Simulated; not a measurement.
Here is the system:

```
CaO
1.0
    3.39908     0.00000     0.00000
    0.00000     4.80703     0.00000
    1.69954     2.40351     1.71258
O Ca
1 1
Direct
  0.00000   0.00000   0.00000
  0.00000   0.50000   0.00000
```

No spin polarisation.

The values are results of PBE/PAW, spin-orbit coupling left out, not measurements. Γ-centred 12×12×12 mesh, Fermi–Dirac width 0.05 eV.

Task: Predict the band gap, electron mass, valence-band top at Γ and pressure.

Result: 
* **Band gap**: 3.64 eV
* **Electron mass**: 1.4 mₑ along k, 0.44 mₑ across (at X)
* **Valence-band top at Γ (three highest levels, from the VBM)**: 0.00, 0.00, -0.03 eV
* **Pressure (mean of the normal stresses, compression positive)**: 0.77 GPa

The cells carry an imposed strain or load. Effective masses come from finite differences of ±0.01 Å⁻¹. Along k means along the line from Γ to the band edge. No phonon test of stability was made. The cell was made from CaO in the rock salt structure (space group Fm-3m, No. 225) by this change: biaxial strain −0.49 %, plane normal [110], relaxed out of plane.
